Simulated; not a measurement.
The reference is ZrSe$_{2}$ in the CdI2 type structure (space group P-3m1, No. 164; a = 3.789 Å, c = 6.182 Å; layered, stacked along the Cartesian z axis).

Calculations: plane-wave PAW DFT at the r2SCAN+rVV10 level (unnamed code 500 eV), no spin-orbit coupling.

Before the change:

| Quantity | Value |
|---|---|
| Band gap | 0.59 eV |

One thing is altered: a free-standing slab of 4 layers (12 atoms, 3 a layer) is cut normal to the stacking axis, with 15 Å of vacuum and the in-plane cell relaxed.

**Question.** Predict the new excess energy per area of both faces, valence-band top at Γ, gap character and band gap.

**Answer.** The excess energy per area of both faces (slab less bulk energy over the cell's area: twice a surface energy) amounts to 0.32 J/m²; the valence-band top at Γ (three highest levels, from the VBM) amounts to 0.00, 0.00, -0.03 eV; the gap character is indirect, Γ → M; the band gap rises by 0.11 eV (0.59 eV → 0.70 eV).

Slab and bulk use different k-meshes, which limits the precision of the excess energy. Stability against distortions was not tested.
